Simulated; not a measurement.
Base system: BAs in the zinc blende structure (space group F-43m, No. 216; a = 4.7679 Å). Axes: x, y, z lie along the cube axes.

The values are results of DFT with PBEsol, PAW potentials and a 420 eV plane-wave cutoff, no spin-orbit coupling, not measurements.

Before the change:

The shortest interatomic distance is 2.065 Å.

Perturbation: tensile biaxial strain of 3.96 % in the plane normal to [001], as in epitaxy on a mismatched substrate; the out-of-plane cell vector and the atoms relax.

**Question.** What does the calculation give for the shortest interatomic distance after the change?

**Answer.** The shortest interatomic distance rises by 0.041 Å, from 2.065 Å to 2.106 Å.

**Question.** How does this affect the out-of-plane strain?

**Answer.** The out-of-plane strain comes out as -2.08 %.

**Question.** How does this affect the energy relative to the base?

**Answer.** The energy goes up by 38 meV/atom.

No phonon test of stability was made.
